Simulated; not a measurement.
A 16-atom cell of (Ga,In)As started in the wurtzite structure, site fractions Ga 0.250, In 0.750, short-range order -0.11 among the nearest mixed sites of the first mixed sublattice (0 is random, a negative value favours unlike neighbours), space group Pmc2_1 at the end, an ordered arrangement that its symmetry holds. The mixed sublattice has 8 sites.

The mixing enthalpy is taken against the end members in the wurtzite type (which need not be the stable form of GaAs and InAs), relaxed in the same cell and mesh.

The numbers are results of PBE (plane waves to 420 eV, PAW), not measurements. No spin–orbit coupling; PBE gaps are too small against experiment. Its k-point mesh 3×4×4, Fermi–Dirac width 0.01 eV.

```
cell      energy at zero smearing (eV)
--------  ----------------------------
GaAs                        -69118.652
InAs                        -83635.588
GaIn3As4                    -80006.238
```

Work out the mixing enthalpy per mixed site and the interaction parameter Ω of a regular solution.

With x = 6/8 of the second end member, ΔH = [-80006.238 − 2/8 × (-69118.652) − 6/8 × (-83635.588)] / 8 = 14.5 meV against the separate end members. Ω = ΔH / x(1 − x) = 77 meV.
